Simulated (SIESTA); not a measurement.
**Converging shifted k-point meshes: GaN (R3m, 2 atoms in the cell)**

```xyz
2
Lattice="0.0000 2.2487 2.2487 2.2487 0.0000 2.2487 2.2487 2.2487 0.0000" Properties=species:S:1:pos:R:3 pbc="T T T"
Ga     0.0289     0.0289     0.0289
N      1.1243     1.1243     1.1243
```

Computed with SIESTA with GGA PBE, numerical atomic orbitals DZP, PseudoDojo PBE standard norm-conserving potentials (rewritten from UPF to PSML).

Base settings: XC.functional = GGA; XC.authors = PBE; potentials = PseudoDojo PBE standard; PAO.BasisSize = DZP; PAO.EnergyShift = 0.01 Ry; MeshCutoff = 400 Ry; kgrid.MonkhorstPack = 4 4 4; OccupationFunction = FD; ElectronicTemperature = 232.09 K; MaxSCFIterations = 150.

Shifted meshes do not hold Γ, so a gap read on them misses any band edge there.

Only quantities that move along the ladder and can be compared are tabulated.

Core times come from one kind of shared machine, to one figure; runs under 30 s give none.

The starting cell has typed, rounded lattice constants, without a prior relaxation at this level. Its lattice was rescaled by up to half a per cent. One atom was moved a little off its site on purpose. Values carry the incompleteness of an atom-centred basis. In the base run, with a pressure of about 9 GPa the cell is away from its equilibrium volume at this level.

Steps (kgrid.MonkhorstPack): 2 2 2 shifted by 0.5 0.5 0.5; 3 3 3 shifted by 0.5 0.5 0.5; 4 4 4 shifted by 0.5 0.5 0.5; 5 5 5 shifted by 0.5 0.5 0.5; 6 6 6 shifted by 0.5 0.5 0.5; 7 7 7 shifted by 0.5 0.5 0.5; 8 8 8 shifted by 0.5 0.5 0.5; 9 9 9 shifted by 0.5 0.5 0.5; 10 10 10 shifted by 0.5 0.5 0.5; 11 11 11 shifted by 0.5 0.5 0.5; 12 12 12 shifted by 0.5 0.5 0.5; 13 13 13 shifted by 0.5 0.5 0.5; 15 15 15 shifted by 0.5 0.5 0.5; 18 18 18 shifted by 0.5 0.5 0.5; 22 22 22 shifted by 0.5 0.5 0.5; 27 27 27 shifted by 0.5 0.5 0.5.

Problem. What is the coarsest kgrid.MonkhorstPack that holds the free energy within 5 meV/atom of the last step, with all finer ones?

Solution. 3 3 3 shifted by 0.5 0.5 0.5; the step before is off by 21 meV/atom.

Problem. What is the coarsest kgrid.MonkhorstPack that holds the forces within 0.02 eV/Å of the last step, with all finer ones?

Solution. 4 4 4 shifted by 0.5 0.5 0.5; the step before is off by 0.066 eV/Å.

| kgrid.MonkhorstPack | free energy less the last step's (meV/atom) | pressure (GPa) | largest difference of a force vector from the last step's (eV/Å) | gap on the mesh (eV) | core time / last (rough) |
|---|---|---|---|---|---|
| 2 2 2 shifted by 0.5 0.5 0.5 | 20.88 | 8.90 | 0.477 | 4.630 | – |
| 3 3 3 shifted by 0.5 0.5 0.5 | 0.64 | 8.76 | 0.066 | 3.651 | – |
| 4 4 4 shifted by 0.5 0.5 0.5 | -0.03 | 8.76 | 0.018 | 3.074 | – |
| 5 5 5 shifted by 0.5 0.5 0.5 | -0.06 | 8.75 | 0.003 | 2.725 | – |
| 6 6 6 shifted by 0.5 0.5 0.5 | 0.06 | 8.76 | 0.002 | 2.499 | – |
| 7 7 7 shifted by 0.5 0.5 0.5 | 0.03 | 8.75 | 0.001 | 2.345 | – |
| 8 8 8 shifted by 0.5 0.5 0.5 | 0.01 | 8.75 | 0.000 | 2.235 | 0.07 |
| 9 9 9 shifted by 0.5 0.5 0.5 | 0.01 | 8.75 | 0.000 | 2.155 | – |
| 10 10 10 shifted by 0.5 0.5 0.5 | 0.00 | 8.75 | 0.000 | 2.094 | 0.08 |
| 11 11 11 shifted by 0.5 0.5 0.5 | 0.00 | 8.75 | 0.000 | 2.047 | 0.1 |
| 12 12 12 shifted by 0.5 0.5 0.5 | 0.00 | 8.75 | 0.000 | 2.011 | 0.1 |
| 13 13 13 shifted by 0.5 0.5 0.5 | 0.00 | 8.75 | 0.000 | 1.981 | 0.1 |
| 15 15 15 shifted by 0.5 0.5 0.5 | 0.00 | 8.75 | 0.000 | 1.937 | 0.2 |
| 18 18 18 shifted by 0.5 0.5 0.5 | 0.00 | 8.75 | 0.000 | 1.896 | 0.4 |
| 22 22 22 shifted by 0.5 0.5 0.5 | 0.00 | 8.75 | 0.000 | 1.863 | 0.4 |
| 27 27 27 shifted by 0.5 0.5 0.5 | 0.00 | 8.75 | 0.000 | 1.840 | 1 |
